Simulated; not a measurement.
Start from a 24-atom supercell of TaC in the rock salt structure (space group Fm-3m, No. 225) at its relaxed geometry.

```xyz
24
Lattice="0.0000 4.4400 4.4400 4.4400 -4.4400 4.4400 4.4400 4.4400 0.0000" Properties=species:S:1:pos:R:3 pbc="T T T"
C      0.0000     0.0000     0.0000
C      2.2200     2.2200     0.0000
C      2.2200     0.0000     2.2200
C      4.4400     2.2200     2.2200
C      4.4400     0.0000     4.4400
C      6.6600     2.2200     4.4400
C      0.0000     2.2200     2.2200
C      6.6600     0.0000     6.6600
C      2.2200     2.2200     4.4400
C      4.4400     4.4400     4.4400
C      4.4400     2.2200     6.6600
C      6.6600     4.4400     6.6600
Ta     2.2200     2.2200     2.2200
Ta     4.4400     4.4400     2.2200
Ta     4.4400     2.2200     4.4400
Ta     2.2200     0.0000     4.4400
Ta     6.6600     2.2200     6.6600
Ta     4.4400     0.0000     6.6600
Ta     2.2200     4.4400     4.4400
Ta     4.4400     6.6600     4.4400
Ta     4.4400     4.4400     6.6600
Ta     2.2200    -2.2200     2.2200
Ta     6.6600     0.0000     4.4400
Ta     4.4400    -2.2200     4.4400
```

Method: PBEsol (PAW, without spin-orbit coupling), earlier PAW set.

One neutral defect a cell, atoms relaxed at fixed cell.

One change was made to it. Results:

The pressure rises by 22.3 GPa, from -0.1 GPa to 22.2 GPa; the largest displacement of a host atom from its site in the perfect cell amounts to 0.47 Å.

### Question
Which of these changes matches the shifts?
A) Mo on a C site
B) Ta vacancy
C) Ge on a C site

### Answer
A, Mo on a C site. The Mo atom relaxes well off the centre of the site, whereas Ge stays close to it. For comparison, the pressure in the other runs: Ta vacancy gives -3.3 GPa; Ge on a C site gives 16.0 GPa.

In so small a cell the defect repeats every few ångströms: this is an ordered compound, not a dilute defect. All final runs are without spin polarisation. The cell with the Ta vacancy, Ta11C12, has an odd electron count.
